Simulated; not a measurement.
Cell and atoms of amorphous Zr$_{20}$O$_{40}$H$_{2}$:

```xyz
62
Lattice="9.2273 0.0000 0.0000 0.0000 9.2273 0.0000 0.0000 0.0000 9.2273" Properties=species:S:1:pos:R:3 pbc="T T T"
Zr     0.7649     4.9743     5.9039
Zr     6.5847     8.6512     3.3046
Zr     4.7438     0.3150     7.0332
Zr     0.7574     3.6396     0.3978
Zr     3.1681     9.1420     3.8861
Zr     7.5091     0.8364     9.0119
Zr     8.5704     6.8871     9.0965
Zr     8.5674     8.6774     5.9061
Zr     1.8036     2.9412     3.5901
Zr     5.2932     4.4812     3.2022
Zr     3.9407     4.0145     5.9767
Zr     4.8346     7.3873     0.5940
Zr     6.2648     6.3161     6.6553
Zr     6.0871     4.1463     0.2822
Zr     1.6719     1.6539     6.9799
Zr     7.5145     3.0131     6.4906
Zr     1.9318     0.1055     0.8621
Zr     7.8382     2.4283     3.2915
Zr     2.5027     7.3918     7.3863
Zr     0.4226     6.5992     3.0184
O      1.8458     1.2279     4.8184
O      5.2244     5.4730     5.0106
O      0.2408     2.6645     2.1970
O      1.3062     4.9845     3.7994
O      7.1234     1.0018     1.9228
O      2.4478     3.8478     1.4019
O      4.8351     3.1553     1.3116
O      6.3295     2.9949     4.7632
O      2.8069     7.4200     0.2907
O      2.6990     1.2275     2.3240
O      2.7318     5.5742     6.4079
O      9.0116     3.2071     4.9248
O      5.0861     0.6988     4.6713
O      5.7357     9.1241     9.1728
O      0.9360     3.5964     7.5450
O      4.6886     7.3061     7.6350
O      4.7089     8.2928     2.5147
O      4.9666     5.6718     1.6225
O      1.1374     1.6687     9.1025
O      7.8971     5.0510     6.5811
O      3.4418     8.3387     5.7243
O      7.9980     0.5946     4.3241
O      6.6425     6.1789     9.0005
O      6.2951     1.5402     7.3425
O      7.7429     2.9952     8.9744
O      3.7153     2.1400     6.7109
O      0.7163     6.3356     7.7802
O      8.7068     1.3593     6.9371
O      9.1300     8.7194     0.4897
O      1.1271     8.7859     6.8479
O      3.7636     3.4315     4.0104
O      3.0721     0.2844     8.2300
O      7.7546     7.2904     2.4702
O      1.7725     8.0437     2.7444
O      5.4720     4.3297     7.4731
O      0.1335     5.5112     1.1640
O      6.6915     7.7275     5.2125
O      7.0629     4.0888     2.3406
O      7.5790     8.0783     7.5859
O      0.1453     6.9459     5.0099
H      3.4218     3.4909     1.2836
H      5.4139     1.6460     4.6340
```

The numbers are results of PBE, scalar-relativistic without spin-orbit coupling (plane waves to 420 eV, PAW), not measurements. The usual formal charges leave 2 electrons over, so the level spacing at the Fermi energy parts defect or band states and needn't be the band gap.

Preparation: random packing, a CHGNet melt and quench, and a DFT relaxation. O atoms were pushed apart under 1.9 Å during the dynamics, to hinder bonds among them. The hot cell started wider than the set density and was brought back towards it in steps. It is the lowest in DFT energy of 2 quenches. It is a model cell: composition and starting density were chosen by hand, and all elements were melted together. No dispersion term was used. Its density started from a set value of 5.24 and ended at 5.21 g/cm³. The quench (nominally 630 K/ps over its main leg) was far faster than any real one, so the model tends to hold more defects than a real film. A cell of this size samples the disorder only roughly. The volume was free in the relaxation, at fixed shape. Stress components on the final sampling reach 5.2 GPa. On a 2×2×2 Γ-centred mesh force components of up to 0.15 eV/Å stay, since the relaxation ran on the zone centre alone. Cycles of charging lowered its energy after that relaxation.

Neighbours within Zr-Zr 3.41 Å, Zr-O 2.62 Å, Zr-H 2.27 Å, O-O 1.58 Å, O-H 1.16 Å, H-H 0.90 Å count as bonded. Two cations that share two anions don't count as bonded, nor two that share one unless they lie closer than Zr-Zr 3.32 Å.

Problem. Give the coordination numbers, mean bond lengths and angles.

Solution. 
```json
{
 "Mean coordination of Zr by anions": "6.20 (3 with 5, 10 with 6, 7 with 7)",
 "Mean coordination of O": "3.15 (2 with 2, 30 with 3, 8 with 4)",
 "Mean coordination of H": "1.00 (2 with 1)",
 "Mean Zr-O bond": "2.153 Å (spread 0.126 Å, 124 counted)",
 "Mean O-H bond": "1.024 Å (spread 0.021 Å, 2 counted)",
 "Bond angle at Zr": "mean 102.5°, spread 29.0°",
 "Bond angle at O": "mean 114.3°, spread 18.2°"
}
```

Problem. List the pairs of like atoms that count as bonded by the rules above.

Solution. There are none by these rules.
